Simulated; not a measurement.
Subject: the energy change on adding H to slab B from H2 (gas). Reaction: cell B + 1/2 H2 (gas) → cell A. The sign is products less reactants.

Cell A: a slab of Mg (hcp, P6₃/mmc) cut along (0001), 55 atoms, hexagonal cell of 9.58 Å (79.6 Å²), symmetry Cm, 13.7 Å thick under 16 Å of vacuum, in-plane vectors held at the crystal's; planes from bottom to top: Mg9 × 5 | Mg8Al | H; added, foreign or displaced atoms, above the top plane and within the planes: Al bound to 9 Mg at 2.99–3.17 Å, and H in the hollow between this Al and two Mg of the top plane, bound to all three; against B it holds H more, on a cell with nine atoms a plane; spin state with PBE: run without spin, k-point mesh 5×5×1.
```yaml
crystal:
  lattice:
    - [9.58494, 0.00000, 0.00000]
    - [-4.79247, 8.30081, 0.00000]
    - [0.00000, 0.00000, 30.00155]
  atoms:
    - { symbol: Mg, position: [0.11137, 0.22244, 0.26738] }
    - { symbol: Mg, position: [0.22206, 0.11079, 0.35503] }
    - { symbol: Mg, position: [0.11052, 0.22235, 0.44064] }
    - { symbol: Mg, position: [0.22213, 0.11093, 0.52653] }
    - { symbol: Mg, position: [0.11227, 0.22261, 0.61234] }
    - { symbol: Al, position: [0.22411, 0.11489, 0.69153] }
    - { symbol: Mg, position: [0.11118, 0.55601, 0.26736] }
    - { symbol: Mg, position: [0.22209, 0.44486, 0.35506] }
    - { symbol: Mg, position: [0.11121, 0.55559, 0.44051] }
    - { symbol: Mg, position: [0.22217, 0.44473, 0.52727] }
    - { symbol: Mg, position: [0.11138, 0.55656, 0.61279] }
    - { symbol: Mg, position: [0.22371, 0.44236, 0.69960] }
    - { symbol: Mg, position: [0.11099, 0.88865, 0.26724] }
    - { symbol: Mg, position: [0.22233, 0.77781, 0.35489] }
    - { symbol: Mg, position: [0.11099, 0.88865, 0.44034] }
    - { symbol: Mg, position: [0.22218, 0.77775, 0.52616] }
    - { symbol: Mg, position: [0.11102, 0.88870, 0.61102] }
    - { symbol: Mg, position: [0.22448, 0.78702, 0.69906] }
    - { symbol: Mg, position: [0.44440, 0.22244, 0.26738] }
    - { symbol: Mg, position: [0.55573, 0.11100, 0.35505] }
    - { symbol: Mg, position: [0.44516, 0.22235, 0.44064] }
    - { symbol: Mg, position: [0.55590, 0.11187, 0.52693] }
    - { symbol: Mg, position: [0.44367, 0.22261, 0.61234] }
    - { symbol: Mg, position: [0.55268, 0.11151, 0.69823] }
    - { symbol: Mg, position: [0.44424, 0.55515, 0.26753] }
    - { symbol: Mg, position: [0.55611, 0.44486, 0.35506] }
    - { symbol: Mg, position: [0.44480, 0.55627, 0.44068] }
    - { symbol: Mg, position: [0.55589, 0.44473, 0.52727] }
    - { symbol: Mg, position: [0.44482, 0.55630, 0.61272] }
    - { symbol: Mg, position: [0.55199, 0.44236, 0.69960] }
    - { symbol: Mg, position: [0.44473, 0.88931, 0.26736] }
    - { symbol: Mg, position: [0.55574, 0.77815, 0.35489] }
    - { symbol: Mg, position: [0.44489, 0.88938, 0.44031] }
    - { symbol: Mg, position: [0.55611, 0.77889, 0.52655] }
    - { symbol: Mg, position: [0.44341, 0.88817, 0.61187] }
    - { symbol: Mg, position: [0.55654, 0.77974, 0.69921] }
    - { symbol: Mg, position: [0.77754, 0.22176, 0.26738] }
    - { symbol: Mg, position: [0.88861, 0.11100, 0.35505] }
    - { symbol: Mg, position: [0.77769, 0.22206, 0.44033] }
    - { symbol: Mg, position: [0.88931, 0.11187, 0.52693] }
    - { symbol: Mg, position: [0.77891, 0.22450, 0.61215] }
    - { symbol: Mg, position: [0.89216, 0.11151, 0.69823] }
    - { symbol: Mg, position: [0.77816, 0.55601, 0.26736] }
    - { symbol: Mg, position: [0.88899, 0.44465, 0.35480] }
    - { symbol: Mg, position: [0.77772, 0.55559, 0.44051] }
    - { symbol: Mg, position: [0.88934, 0.44534, 0.52633] }
    - { symbol: Mg, position: [0.77851, 0.55656, 0.61279] }
    - { symbol: Mg, position: [0.88969, 0.44604, 0.70018] }
    - { symbol: Mg, position: [0.77792, 0.88931, 0.26736] }
    - { symbol: Mg, position: [0.88881, 0.77781, 0.35489] }
    - { symbol: Mg, position: [0.77782, 0.88938, 0.44031] }
    - { symbol: Mg, position: [0.88890, 0.77775, 0.52616] }
    - { symbol: Mg, position: [0.77809, 0.88817, 0.61187] }
    - { symbol: Mg, position: [0.89587, 0.78702, 0.69906] }
    - { symbol: H, position: [0.31628, 0.29922, 0.72367] }
```

Cell B: a slab of Mg (hcp, P6₃/mmc) cut along (0001), 54 atoms, hexagonal cell of 9.58 Å (79.6 Å²), symmetry P3m1, 13.0 Å thick under 16 Å of vacuum, in-plane vectors held at the crystal's; planes from bottom to top: Mg9 × 5 | Mg8Al; added, foreign or displaced atoms, within the planes: Al bound to 9 Mg at 3.00–3.15 Å; spin state with PBE: run without spin, k-point mesh 5×5×1.
```yaml
crystal:
  lattice:
    - [9.58494, 0.00000, 0.00000]
    - [-4.79247, 8.30081, 0.00000]
    - [0.00000, 0.00000, 28.99083]
  atoms:
    - { symbol: Mg, position: [0.11099, 0.22234, 0.27642] }
    - { symbol: Mg, position: [0.22222, 0.11111, 0.36717] }
    - { symbol: Mg, position: [0.11082, 0.22251, 0.45565] }
    - { symbol: Mg, position: [0.22222, 0.11111, 0.54393] }
    - { symbol: Mg, position: [0.11152, 0.22181, 0.63258] }
    - { symbol: Al, position: [0.22222, 0.11111, 0.71436] }
    - { symbol: Mg, position: [0.11192, 0.55596, 0.27672] }
    - { symbol: Mg, position: [0.22219, 0.44442, 0.36736] }
    - { symbol: Mg, position: [0.11117, 0.55558, 0.45589] }
    - { symbol: Mg, position: [0.22231, 0.44413, 0.54495] }
    - { symbol: Mg, position: [0.11101, 0.55550, 0.63376] }
    - { symbol: Mg, position: [0.22213, 0.43838, 0.72303] }
    - { symbol: Mg, position: [0.11099, 0.88865, 0.27642] }
    - { symbol: Mg, position: [0.22219, 0.77777, 0.36736] }
    - { symbol: Mg, position: [0.11082, 0.88830, 0.45565] }
    - { symbol: Mg, position: [0.22231, 0.77818, 0.54495] }
    - { symbol: Mg, position: [0.11152, 0.88971, 0.63258] }
    - { symbol: Mg, position: [0.22213, 0.78375, 0.72303] }
    - { symbol: Mg, position: [0.44469, 0.22234, 0.27642] }
    - { symbol: Mg, position: [0.55556, 0.11114, 0.36736] }
    - { symbol: Mg, position: [0.44503, 0.22251, 0.45565] }
    - { symbol: Mg, position: [0.55515, 0.11102, 0.54495] }
    - { symbol: Mg, position: [0.44362, 0.22181, 0.63258] }
    - { symbol: Mg, position: [0.54958, 0.11120, 0.72303] }
    - { symbol: Mg, position: [0.44389, 0.55444, 0.27668] }
    - { symbol: Mg, position: [0.55556, 0.44442, 0.36736] }
    - { symbol: Mg, position: [0.44435, 0.55536, 0.45583] }
    - { symbol: Mg, position: [0.55515, 0.44413, 0.54495] }
    - { symbol: Mg, position: [0.44491, 0.55650, 0.63333] }
    - { symbol: Mg, position: [0.54958, 0.43838, 0.72303] }
    - { symbol: Mg, position: [0.44389, 0.88945, 0.27668] }
    - { symbol: Mg, position: [0.55556, 0.77778, 0.36710] }
    - { symbol: Mg, position: [0.44435, 0.88899, 0.45583] }
    - { symbol: Mg, position: [0.55556, 0.77778, 0.54447] }
    - { symbol: Mg, position: [0.44491, 0.88842, 0.63333] }
    - { symbol: Mg, position: [0.55556, 0.77778, 0.72379] }
    - { symbol: Mg, position: [0.77737, 0.22141, 0.27672] }
    - { symbol: Mg, position: [0.88891, 0.11114, 0.36736] }
    - { symbol: Mg, position: [0.77775, 0.22216, 0.45589] }
    - { symbol: Mg, position: [0.88920, 0.11102, 0.54495] }
    - { symbol: Mg, position: [0.77783, 0.22232, 0.63376] }
    - { symbol: Mg, position: [0.89496, 0.11120, 0.72303] }
    - { symbol: Mg, position: [0.77737, 0.55596, 0.27672] }
    - { symbol: Mg, position: [0.88889, 0.44444, 0.36711] }
    - { symbol: Mg, position: [0.77775, 0.55558, 0.45589] }
    - { symbol: Mg, position: [0.88889, 0.44444, 0.54488] }
    - { symbol: Mg, position: [0.77783, 0.55550, 0.63376] }
    - { symbol: Mg, position: [0.88889, 0.44444, 0.72454] }
    - { symbol: Mg, position: [0.77889, 0.88945, 0.27668] }
    - { symbol: Mg, position: [0.88891, 0.77777, 0.36736] }
    - { symbol: Mg, position: [0.77797, 0.88899, 0.45583] }
    - { symbol: Mg, position: [0.88920, 0.77818, 0.54495] }
    - { symbol: Mg, position: [0.77684, 0.88842, 0.63333] }
    - { symbol: Mg, position: [0.89496, 0.78375, 0.72303] }
```

Reference: an isolated H2 molecule (singlet) in a box of 11 × 11 × 13 Å.

Computed with an electronic-structure code (plane waves, PAW), its PAW set soft_1, cutoff 420 eV, 500 eV for r2SCAN. The structures are at rest with PBE, within the held lattices; other levels are single points on them. Neutral cells; Fermi-Dirac smearing of at most 0.10 eV in the solids, energies taken to zero width. The lattices are those relaxed with PBE, so at other levels the solids can be strained, which adds to the spread. Larger cells are relaxed from a start prepared with the learned potential CHGNet, on a coarser mesh till forces fall under 0.03 eV/Å, which some starts already meet. A dispersion term (D3(BJ), or D4 for r2SCAN) was computed beside these levels and is taken off wherever the name lacks it. No zero-point or thermal terms. The structures are the rest points that the relaxations reached, not proven lowest. Values are for these cell sizes. Cell A has symmetry Cm and got no random move, so less symmetric positions, which may lie lower, weren't tried. Cell B has symmetry P3m1 and got no random move, so less symmetric positions, which may lie lower, weren't tried.

Levels: PBE, PBE+D3(BJ), RPBE, r2SCAN.

Problem. Do the levels agree on the sign?

Solution. uphill: PBE (0.09), RPBE (0.20), r2SCAN (0.09); too close to call: PBE+D3(BJ) (0.04) (values in eV; within 0.05 eV of zero counts as too close to call). The levels span 0.16 eV, from PBE+D3(BJ) (0.04) to RPBE (0.20).

The program is a code for electronic structure.
